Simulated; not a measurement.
The starting structures come from a database of crystals and need not be the phases stable at ambient conditions.

 Where the default PAW files enter, the runs use the earlier of the program's two default sets.

Input:

```
O2Si
1.0
    5.16465     0.00000     0.00000
    0.21957     5.15998     0.00000
    2.47254    -2.57999     3.57349
Si O
2 4
Direct
  0.00000   0.00000   0.00000
  0.25000   0.25000   0.50000
  0.62500   0.12500   0.34679
  0.22179   0.02821   0.15321
  0.12500   0.62500   0.65321
  0.02821   0.22179   0.84679
```

Space group of this cell: I-42d. The cell is strained (all lengths scaled by 1.02); by r2SCAN its mean pressure is -8.9 GPa.

Transport runs along the normal of the first two printed cell vectors, the (110) plane of the conventional cell.

No gap correction and no spin-orbit coupling; mid-gap values are interpolated between computed energies.

Problem. Estimate the band gap and the smallest decay constant κ at mid-gap that r2SCAN returns for this system.

Solution. Gap 6.22 eV on a 8×8×8 mesh; κ = 0.541 1/Å, at the zone centre.
